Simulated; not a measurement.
The parent structure is SrTiO3 in the cubic perovskite structure (space group Pm-3m, No. 221; a = 3.936 Å). Axes: x, y, z lie along the cube axes.

Method: PBE, without spin-orbit coupling.

Strains are applied to the cell and any free atomic positions relax.

One change was made to it. Results:

| quantity | base | after |
|---|---|---|
| smallest direct gap | 2.20 eV | 2.16 eV |
| energy relative to the base (free energy F) | 0 meV/atom | +3.6 meV/atom |
| band gap | 1.84 eV | 1.77 eV |

Question: Which change produced these results?
(A) uniaxial strain ε_zz = +1.20 %
(B) uniaxial strain ε_zz = +2.40 %
(C) uniaxial strain ε_zz = +3.00 %
(D) uniaxial strain ε_zz = +0.60 %
(E) uniaxial strain ε_zz = +1.80 %

Answer: E, uniaxial strain ε_zz = +1.80 %. For comparison, the energy relative to the base in the other runs: uniaxial strain ε_zz = +1.20 % gives +1.6 meV/atom; uniaxial strain ε_zz = +3.00 % gives +9.6 meV/atom; uniaxial strain ε_zz = +0.60 % gives +0.4 meV/atom; uniaxial strain ε_zz = +2.40 % gives +6.3 meV/atom.

Stability against distortions was not tested. All final runs are without spin polarisation. Many cubic perovskites are stable only at high temperature; tilts and polar distortions were not tested.
